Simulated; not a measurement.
Consider BaTiO$_{3}$ (space group P4mm, No. 99; a = 3.972 Å, c = 4.113 Å). Axes: x, y, z lie along a, b, c of the conventional cell.

The values are results of plane-wave PAW DFT at the r2SCAN level (unnamed code 500 eV), scalar-relativistic without spin-orbit coupling, not measurements.

Strains are applied to the cell and any free atomic positions relax; under biaxial strain the out-of-plane vector relaxes too; under stress the whole cell relaxes.

One change was made to it. Results:

The energy grows by 9.6 meV/atom; the shortest interatomic distance goes up by 1.2 pm, from 182.1 pm to 183.3 pm; the smallest direct gap falls by 0.217 eV, from 2.70 eV to 2.49 eV.

Q: Which change produced these results?
A. biaxial strain +4.12 %, plane normal [001], relaxed out of plane
B. biaxial strain +2.06 %, plane normal [001], relaxed out of plane
C. uniaxial stress, 3 GPa compression along x
D. biaxial strain −4.36 %, plane normal [001], relaxed out of plane

A: B, biaxial strain +2.06 %, plane normal [001], relaxed out of plane. For comparison, the energy relative to the base in the other runs: uniaxial stress, 3 GPa compression along x gives +1.6 meV/atom; biaxial strain −4.36 %, plane normal [001], relaxed out of plane gives +41 meV/atom; biaxial strain +4.12 %, plane normal [001], relaxed out of plane gives +37 meV/atom.

Beyond what the load breaks, stability against distortions was not tested. The final runs are not spin-polarised.
